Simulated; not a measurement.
The work function (top / bottom face where they differ) in a series of structures.

Cell A: a stack of composition Cu6Pd built on Cu (fcc, Fm-3m) (111), with 6 atoms on that crystal's sites, 7 atoms, hexagonal cell of 2.57 Å (5.7 Å²), symmetry P3m1 within 0.02 Å, 12.7 Å thick under 16 Å of vacuum, in-plane vectors held at the crystal's, which may strain the added film; planes from bottom to top: Cu × 6 | Pd; spin state with PBE: run without spin, k-point mesh 21×21×1.
```
CELL_PARAMETERS angstrom
      2.56607     0.00000     0.00000
      1.28304     2.22228     0.00000
      0.00000     0.00000    28.57113
ATOMIC_POSITIONS crystal
  Cu 0.00000 0.00000 0.28023
  Cu 0.33333 0.33333 0.35289
  Cu 0.66667 0.66667 0.42598
  Cu 0.00000 0.00000 0.49936
  Cu 0.33333 0.33333 0.57266
  Cu 0.66667 0.66667 0.64568
  Pd 0.00000 0.00000 0.72319
```

Cell B: a stack of composition Cu6Au built on Cu (fcc, Fm-3m) (111), with 6 atoms on that crystal's sites, 7 atoms, hexagonal cell of 2.57 Å (5.7 Å²), symmetry P3m1 within 0.02 Å, 12.9 Å thick under 16 Å of vacuum, in-plane vectors held at the crystal's, which may strain the added film; planes from bottom to top: Cu × 6 | Au; spin state with PBE: run without spin, k-point mesh 21×21×1.
```yaml
crystal:
  lattice:
    - [2.56607, 0.00000, 0.00000]
    - [1.28304, 2.22228, 0.00000]
    - [0.00000, 0.00000, 28.57113]
  atoms:
    - { symbol: Cu, position: [0.00000, 0.00000, 0.27908] }
    - { symbol: Cu, position: [0.33333, 0.33333, 0.35178] }
    - { symbol: Cu, position: [0.66667, 0.66667, 0.42485] }
    - { symbol: Cu, position: [0.00000, 0.00000, 0.49824] }
    - { symbol: Cu, position: [0.33333, 0.33333, 0.57154] }
    - { symbol: Cu, position: [0.66667, 0.66667, 0.64408] }
    - { symbol: Au, position: [0.00000, 0.00000, 0.73043] }
```

Cell C: a stack of composition Cu6Pt built on Cu (fcc, Fm-3m) (111), with 6 atoms on that crystal's sites, 7 atoms, hexagonal cell of 2.57 Å (5.7 Å²), symmetry P3m1 within 0.02 Å, 12.7 Å thick under 16 Å of vacuum, in-plane vectors held at the crystal's, which may strain the added film; planes from bottom to top: Cu × 6 | Pt; spin state with PBE: run without spin, k-point mesh 21×21×1.
```
CELL_PARAMETERS angstrom
      2.56607     0.00000     0.00000
      1.28304     2.22228     0.00000
      0.00000     0.00000    28.57113
ATOMIC_POSITIONS crystal
  Cu 0.00000 0.00000 0.28006
  Cu 0.33333 0.33333 0.35272
  Cu 0.66667 0.66667 0.42583
  Cu 0.00000 0.00000 0.49922
  Cu 0.33333 0.33333 0.57260
  Cu 0.66667 0.66667 0.64541
  Pt 0.00000 0.00000 0.72416
```

All numbers come from an electronic-structure code, plane waves with PAW, its PAW set soft_1, cutoff 500 eV. The structures are at rest with PBE, within the held lattices; other levels are single points on them. Neutral cells; Fermi-Dirac smearing of at most 0.10 eV in the solids, energies taken to zero width. The lattices are those relaxed with PBE or held as stated, so at other levels the solids can be strained. The structures are the rest points that the relaxations reached, not proven lowest. Spin-orbit coupling is left out. Values are for these cell sizes. A dispersion term ran beside these levels; it doesn't touch the electrons. Vacuum level less Fermi level; the slabs are metallic.

### Question
Give the work function (top / bottom face where they differ) (eV) at the level r2SCAN, cell by cell.

### Answer
```
cell       r2SCAN
----  -----------
A     5.16 / 4.82
B     5.01 / 4.82
C     5.63 / 4.82
```

With r2SCAN the top face's value is lowest for B and highest for C.
